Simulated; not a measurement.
Subject: the energy of the free Cr(110) sheet (cell A) over Cr (bcc, Im-3m), both in the non-magnetic state that the runs ended in. Reaction: 2 Cr (bcc) → cell A. The sign is products less reactants. The value is per atom of the right-hand side.

Cell A: a sheet of composition Cr2 laid out as a (110) plane of Cr (bcc, Im-3m), 2 atoms, oblique cell of 2.85 × 2.47 Å (5.7 Å²), symmetry Cmme, 1.8 Å thick under 16 Å of vacuum, in-plane vectors held at the crystal's; planes from bottom to top: Cr × 2; all atoms within 0.5 Å of the crystal's sites, so no reconstruction; a model cell; spin state with PBE: no moments, k-point mesh 19×22×1.
```yaml
crystal:
  lattice:
    - [2.84859, 0.00000, 0.00000]
    - [1.42429, 2.01426, 0.00000]
    - [0.00000, 0.00000, 18.01426]
  atoms:
    - { symbol: Cr, position: [0.50000, 0.00000, 0.45002] }
    - { symbol: Cr, position: [0.00000, 0.00000, 0.54998] }
```

Reference: Cr (bcc, Im-3m), 1 atom in the cell, a perfect crystal on lattice vectors that match the other cells'; spin state with PBE: no moments, k-point mesh 19×22×22 on the run's own vectors.

Computed with an electronic-structure code (plane waves, PAW), the program's default PAW set, cutoff 420 eV, 500 eV for r2SCAN. The structures are at rest with PBE, within the held lattices; other levels are single points on them. Neutral cells; Fermi-Dirac smearing of at most 0.10 eV in the solids, energies taken to zero width. The lattices are those relaxed with PBE or held as stated, so at other levels the solids can be strained, which adds to the spread. A dispersion term (D3(BJ), or D4 for r2SCAN) was computed beside these levels and is taken off wherever the name lacks it. Both cells are non-magnetic at both levels. Only parallel starting moments were tried, and they vanished. Real chromium is antiferromagnetic, and such order, which wasn't tried, may lower the sheet and the crystal by different amounts, so the values are those of a non-magnetic model. Nuclei at rest; no vibrational terms. Cell A has symmetry Cmme and got no random move, so less symmetric positions, which may lie lower, weren't tried.

Predict the value from PBE.

1113 meV/atom, for 2 Cr (bcc) → cell A.

List the value at the remaining levels and say how far they part.


```json
[
 {"Functional": "r2SCAN", "value (meV/atom)": "1226", "less PBE": "113"}
]
```

The levels span 113 meV/atom, from PBE (1113) to r2SCAN (1226).

The program is a quantum-chemistry and plane-wave code.
